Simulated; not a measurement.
Consider W in the bcc (W type) structure (space group Im-3m, No. 229).

```
W
1.0
   -1.59183     1.59183     1.59183
    1.59183    -1.59183     1.59183
    1.59183     1.59183    -1.59183
W
1
Direct
  0.00000   0.00000   0.00000
```

Cartesian axes are those of the cell as printed.

Level of theory: PBE/PAW, no SOC, earlier PAW set.

Before the change:

```
Item                              Value
-----------------------------  --------
Shortest interatomic distance  275.7 pm
```

Modification: a free-standing slab of 2 layers (2 atoms, 1 a layer) is cut normal to [110], with 15 Å of vacuum and the in-plane cell held at bulk.

**Question.** Predict the new excess energy per area of both faces and shortest interatomic distance.

**Answer.** The excess energy per area of both faces (slab less bulk energy over the cell's area: twice a surface energy) comes out as 6.23 J/m² (uncertain by up to 0.04 J/m²); the shortest interatomic distance decreases by 14.5 pm (275.7 pm → 261.2 pm).

Slab and bulk use different k-meshes, which limits the precision of the excess energy. Stability against distortions was not tested. The final runs are not spin-polarised.
